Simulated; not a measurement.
**ZnInGaO4: response to strain**

The reference is an ordered model of ZnInGaO4 (space group R3m, No. 160), with Ga and Zn in separate layers; in the real crystal they share one site at random.

```yaml
crystal:
  lattice:
    - [1.65535, 0.95571, 8.58736]
    - [-1.65535, 0.95571, 8.58736]
    - [0.00000, -1.91143, 8.58736]
  atoms:
    - { symbol: In, position: [0.99693, 0.99693, 0.99693] }
    - { symbol: Ga, position: [0.21290, 0.21290, 0.21290] }
    - { symbol: Zn, position: [0.78126, 0.78126, 0.78126] }
    - { symbol: O, position: [0.13651, 0.13651, 0.13651] }
    - { symbol: O, position: [0.87897, 0.87897, 0.87897] }
    - { symbol: O, position: [0.28863, 0.28863, 0.28863] }
    - { symbol: O, position: [0.70480, 0.70480, 0.70480] }
```

Cartesian axes are those of the cell as printed.

Strains are applied to the cell and any free atomic positions relax; under biaxial strain the out-of-plane vector relaxes too.

All numbers come from r2SCAN/PAW, no spin-orbit coupling.

Candidates:
(a) isotropic strain −4.82 %
(b) isotropic strain +2.22 %
(c) biaxial strain −1.21 %, plane normal [001], relaxed out of plane
(d) biaxial strain −3.73 %, plane normal [001], relaxed out of plane
(e) tensor shear ε_xz = +1.54 %

Notes on the quantities. energy relative to the base: free energy F.

Problem. Order them by energy relative to the base, lowest first.

Solution. (e) tensor shear ε_xz = +1.54 % (+2.2 meV/atom), (c) biaxial strain −1.21 %, plane normal [001], relaxed out of plane (+3.2 meV/atom), (b) isotropic strain +2.22 % (+27 meV/atom), (d) biaxial strain −3.73 %, plane normal [001], relaxed out of plane (+33 meV/atom), (a) isotropic strain −4.82 % (+163 meV/atom)

No phonon test of stability was made.
